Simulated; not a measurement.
ZnS: thickness series

The parent structure is ZnS in the wurtzite structure (space group P6_3mc, No. 186; a = 3.845 Å, c = 6.306 Å). Axes: x lies along a and z along c of the hexagonal cell.

Free-standing slabs (4 atom(s) a layer) normal to the y axis with 15 Å of vacuum; in-plane cell held at bulk.

Computed with Kohn–Sham DFT with the PBE functional, run with PAW and 420 eV plane waves, scalar-relativistic without spin-orbit coupling, earlier PAW set.

Notes on the quantities. excess energy per area of both faces: slab less bulk energy over the cell's area: twice a surface energy.

```tsv
change	change of the spacing d23 from its bulk value of 2.220 Å	excess energy per area of both faces	band gap
base	–	–	2.07 eV
1 layer	–	–	2.72 eV
2 layers	+5.7 %	0.72 J/m²	2.35 eV
3 layers	(withheld)	(withheld)	(withheld)
4 layers	+2.7 %	0.76 J/m²	2.18 eV
```

Question: Complete the table.

Answer: 
- 3 layers, change of the spacing d23 from its bulk value of 2.220 Å: +3.0 %
- 3 layers, excess energy per area of both faces: 0.75 J/m²
- 3 layers, band gap: 2.23 eV

The excess energy carries the mismatch between the slab's and the bulk's meshes. No phonon test of stability was made.
